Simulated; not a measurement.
System: SiS₂ (Ibam, No. 72). Method: r²SCAN+rVV10 (PAW).

Numerical settings: plane-wave cutoff 560 eV, 8×8×8 k mesh, Fermi–Dirac smearing 0.01 eV, scalar-relativistic PAW data made under PBE.

Computed at the level's own relaxed cell.

Problem. What does this level give for the band gap and Γ–Γ gap?

Solution. 
band gap: 3.14 eV (on the SCF k mesh)
Γ–Γ gap: 4.37 eV

Computed values are for the static lattice.

It cost very roughly 6 core-minutes of CPU time.

The program is a code for electronic structure.
